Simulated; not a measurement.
Levels about the gap of amorphous Si45N60 (105 atoms in a cell of 1160 Å³, 3.01 g/cm³; zone centre alone, so wide bands show as single levels with stretches between that a denser mesh fills), at the geometry that PBE relaxed, where it gives 0.1 GPa on a denser mesh. The participation number counts the atoms over which a state spreads; weights are charges in smoothed Voronoi cells. The levels come from a single point, so bond lengths are those of that geometry. Method of the levels: PBE, scalar-relativistic without spin-orbit coupling. Sampling: the zone centre alone; Fermi-Dirac width 0.02 eV; no spin polarisation. At PBE the levels at both edges of the gap are localised (band-tail or defect states), and the nearest spread-out levels lie 3.2 eV apart at the zone centre.

It comes from a melt-quench run on a machine-learned potential (CHGNet), relaxed afterwards by DFT. N atoms were pushed apart under 1.9 Å during the dynamics, to hinder bonds among them. The hot cell started wider than the set density and was brought back towards it in steps. It is the lowest in DFT energy of 2 quenches. It is a model cell: composition and starting density were chosen by hand, and all elements were melted together. No dispersion term was used. Its density started from a set value of 3.05 and ended at 3.01 g/cm³. Cooling (nominally 300 K/ps over its main leg) ran many orders faster than in experiment, which tends to leave more defects and strain. One small periodic cell is one sample of the glass; other quenches scatter about these values. Volume and shape were free in the relaxation.

| E - E(highest filled), eV | filling | participation number | largest on | weight N | weight Si |
|---|---|---|---|---|---|
| -0.74 | filled | 25.1 | N, 2 neighbours | 0.89 | 0.11 |
| -0.60 | filled | 19.3 | N, 3 neighbours | 0.89 | 0.11 |
| -0.54 | filled | 4.3 | N, 2 neighbours | 0.89 | 0.11 |
| -0.51 | filled | 13.5 | N, 2 neighbours | 0.88 | 0.12 |
| -0.40 | filled | 17.8 | N, 2 neighbours | 0.89 | 0.11 |
| -0.19 | filled | 7.3 | N, 3 neighbours | 0.89 | 0.11 |
| 0.00 | filled | 5.7 | N, 2 neighbours | 0.87 | 0.13 |
| 2.10 | empty | 13.2 | Si, 4 neighbours | 0.47 | 0.53 |
| 2.44 | empty | 55.4 | Si, 4 neighbours | 0.49 | 0.51 |
| 2.99 | empty | 31.0 | Si, 5 neighbours | 0.45 | 0.55 |
| 3.09 | empty | 38.4 | Si, 4 neighbours | 0.47 | 0.53 |
| 3.23 | empty | 58.9 | Si, 4 neighbours | 0.45 | 0.55 |
| 3.33 | empty | 51.5 | Si, 4 neighbours | 0.46 | 0.54 |
| 3.46 | empty | 34.6 | Si, 4 neighbours | 0.45 | 0.55 |

Most localised among these is the filled level at -0.54 eV, on a N atom, which has 2 neighbours (Si 1.64 Å, Si 1.65 Å).
